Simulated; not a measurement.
Starting structure for SiH3 on the 1x1 (10-10) surface of wurtzite ZnO (cut with top plane O + Zn), one in a 2x1 cell, started at the site 'top Zn'.

Host crystal: wurtzite ZnO, with a band gap (PBE, scalar-relativistic without spin-orbit coupling).

```
CELL_PARAMETERS angstrom
      6.55898     0.00000     0.00000
      0.00000     5.29379     0.00000
      0.00000     0.00000    28.50000
ATOMIC_POSITIONS crystal
  O  0.25000 0.37743 0.33452
  O  0.75000 0.37743 0.33452
  Zn 0.25000 0.03125 0.34633
  Zn 0.75000 0.03125 0.34633
  O  0.00000 0.87215 0.36753
  O  0.50000 0.87215 0.36753
  Zn 0.00000 0.49479 0.36289
  Zn 0.50000 0.49479 0.36289
  O  0.00000 0.37176 0.43285
  O  0.50000 0.37176 0.43285
  Zn 0.00000 0.99599 0.43628
  Zn 0.50000 0.99599 0.43628
  O  0.25000 0.87015 0.46746
  O  0.75000 0.87015 0.46746
  Zn 0.25000 0.49048 0.46515
  Zn 0.75000 0.49048 0.46515
  O  0.25000 0.37015 0.53254
  O  0.75000 0.37015 0.53254
  Zn 0.25000 0.99048 0.53485
  Zn 0.75000 0.99048 0.53485
  O  0.00000 0.87176 0.56715
  O  0.50000 0.87176 0.56715
  Zn 0.00000 0.49599 0.56372
  Zn 0.50000 0.49599 0.56372
  O  0.00000 0.37215 0.63247
  O  0.50000 0.37215 0.63247
  Zn 0.00000 0.99479 0.63711
  Zn 0.50000 0.99479 0.63711
  O  0.25000 0.87743 0.66548
  O  0.75000 0.87743 0.66548
  Zn 0.25000 0.53125 0.65367
  Zn 0.75000 0.53125 0.65367
  Si 0.25000 0.53125 0.73706
  H  0.46345 0.53125 0.75461
  H  0.14328 0.76028 0.75461
  H  0.14328 0.30222 0.75461
```

Level of theory: PBE (plane waves to 420 eV, PAW).

Model: 36-atom slab, 9.4 Å thick at the start under the adsorbate (thin: gaps and levels are the slab's own), 3x4x1 mesh, Fermi-Dirac 0.01 eV, dipole correction, 16 atoms held, the rest relaxed; no symmetry held; spin-polarised, no spin-orbit, no U, no dispersion correction. Held atoms (counted from 1): 1, 2, 3, 4, 5, 6, 7, 8, 9, 10, 11, 12, 13, 14, 15, 16.

Which atoms move most when this structure relaxes, how far, and what energy is gained?

the energy falls by 1.79 eV. The run ends with a moment of 0.0 μB a cell. At the end it is bonded to O. In PBE this state lies 0.05 eV over the lowest of the starts that converged ('top Zn #2'). Moves over a fifth of the largest (Å, atoms counted from 1):

| atom | Δx | Δy | Δz |
|---|---|---|---|
| H34 | -0.16 | 2.84 | -0.23 |
| Si33 | -0.02 | 2.15 | -0.15 |
| H36 | 0.59 | 2.04 | 0.05 |
| H35 | -0.50 | 1.77 | -0.28 |

Path of the relaxation:

```tsv
step	E − E_final (eV)
1	1.789
4	1.528
8	1.498
11	1.402
14	1.024
17	0.370
21	0.015
24	0.000
```
